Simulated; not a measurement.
Surface: beta-cristobalite SiO2(100) with geminal silanols, 2x2 cell, lowest Si atoms H-capped and held; cell 10.3 x 10.3 Å; in-plane lattice constant set by hand; about 5 Å thick over the host's atoms, 20 atoms held. All values below come from PBE-D3(BJ) (plane waves to 420 eV, PAW). k mesh 1 x 1 x 1. The slab states were run without spin polarisation. A thicker slab, a larger cell or a denser mesh can move such energies by a tenth of an eV or more. Energies are static: no zero-point or thermal part. Each state was relaxed from one prepared geometry.

End state of this step: H2O attacks the fragment of AlH3 (once exchanged) and H2 forms. Atoms near the product:

```
atom     x (Å)  y (Å)  z (Å)
------  ------  -----  -----
Si(1)   -0.104  5.559  5.679
O(40)    1.099  5.303  6.865
H(41)    0.860  4.705  7.600
O(42)   -1.413  6.051  6.456
H(43)   -2.318  5.639  6.461
Al(a0)   2.519  6.384  7.548
H(a2)   -0.279  6.873  9.507
H(a3)    2.049  7.898  7.353
O(b0)    2.389  5.701  9.130
H(b1)   -0.814  6.919  8.980
H(b2)    3.131  5.518  9.714
```

Task: What energy does it take to move H2 into the gas, one a cell, with the surface relaxed behind it, and what are its closest contacts before it leaves?

Result: 0.07 eV. Its closest contacts to the rest of the cell: H(b1)...O(42) 2.74 Å, H(a2)...O(b0) 2.94 Å, H(b1)...H(41) 3.10 Å.

Here AlH3 is the monomer. The cristobalite slab is an idealised model of a hydroxylated silica surface, not a relaxed bulk phase.
